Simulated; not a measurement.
# Step by step: formation energy of the neutral V_Mg + V_O in MgO (rock salt, Fm-3m)

Subject: the formation energy of the neutral V_Mg + V_O in MgO (rock salt, Fm-3m). Reaction: 31 MgO (rock salt) → cell A.

A: a supercell of 64 sites of MgO (rock salt, Fm-3m) with one empty O site and one empty Mg site next to it (in the perfect crystal, amid 6 Mg and 6 O); the closest two of these centres are 2.1 Å apart; spin state with PBE: run without spin.

The program with PAW potentials; structures come from PBE relaxations, nuclei static, no net charge. The program runs with its PAW set soft_1. Other levels take these structures. The lattices are those relaxed with PBE, so at other levels the solids can be strained, which adds to the spread. Larger cells are relaxed from a start prepared with the learned potential CHGNet, on a coarser mesh till forces fall under 0.03 eV/Å, which some starts already meet. A dispersion term (D3(BJ), or D4 for r2SCAN) was computed beside these levels and is taken off wherever the name lacks it. Space groups of crystals are read within 0.01 Å. Mesh and cell size may move defect energies by 0.1 eV or more. Cell A has symmetry P4mm within 0.02 Å and got no random move, so less symmetric positions, which may lie lower, weren't tried.

Total energies of the cells in eV, at zero smearing width. They compare only within one column; the weights balance every element.

```json
[
 {"cell": "A: MgO:V_Mg + V_O", "atoms": "62", "weight": "+1", "PBE": "-77314.61696", "LDA": "-76256.61294"},
 {"cell": "MgO (rock salt)", "atoms": "64", "weight": "−31/32", "PBE": "-79812.46914", "LDA": "-78720.67898"}
]
```

PBE: (-77314.61696) − 31/32 × (-79812.46914) = 3.713 eV.

LDA: (-76256.61294) − 31/32 × (-78720.67898) = 4.045 eV.
